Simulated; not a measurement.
Consider the formation energy of ZnNi (CsCl type, Pm-3m) from the elements. Reaction: Zn (hcp) + Ni (fcc) → ZnNi (CsCl type). A negative value means that the right-hand side lies lower. The value is per atom of the solid.

ZnNi (CsCl type, Pm-3m), 2 atoms in the cell; this is a cell whose start was taken from, or built on, an entry of a structure database, and that this text hasn't matched to a measured one; spin state with PBE: no moments, k-point mesh 16×16×16 on the run's own vectors.
```
CELL_PARAMETERS angstrom
      2.89121     0.00000     0.00000
      0.00000     2.89121     0.00000
      0.00000     0.00000     2.89121
ATOMIC_POSITIONS crystal
  Zn 0.50000 0.50000 0.50000
  Ni 0.00000 0.00000 0.00000
```

Zn (hcp, P6₃/mmc), 2 atoms in the cell, k-point mesh 30×30×12 on the run's own vectors. Conventional cell: a = b = 2.6470 Å, c = 5.0248 Å, α = β = 90.00°, γ = 120.00°.

Ni (fcc, Fm-3m), 1 atom in the cell; spin state with PBE: net moment 0.6 μB a cell, k-point mesh 30×30×30 on the run's own vectors. Conventional cell: a = b = c = 3.5212 Å, α = β = γ = 90.00°.

All numbers come from an electronic-structure code, plane waves with PAW, its PAW set soft_1, cutoff 500 eV. The structures are at rest with PBE; other levels are single points on them. Neutral cells; Fermi-Dirac smearing of at most 0.10 eV in the solids, energies taken to zero width. The lattices are those relaxed with PBE, so at other levels the solids can be strained. A dispersion term (D3(BJ), or D4 for r2SCAN) was computed beside these levels and is taken off wherever the name lacks it. Space groups of crystals are read within 0.01 Å. No zero-point or thermal terms. No search over spin orders was made beyond those shown.

Task: Estimate the value that r2SCAN returns for this input.

Result: -0.24 eV/atom, for Zn (hcp) + Ni (fcc) → ZnNi (CsCl type).
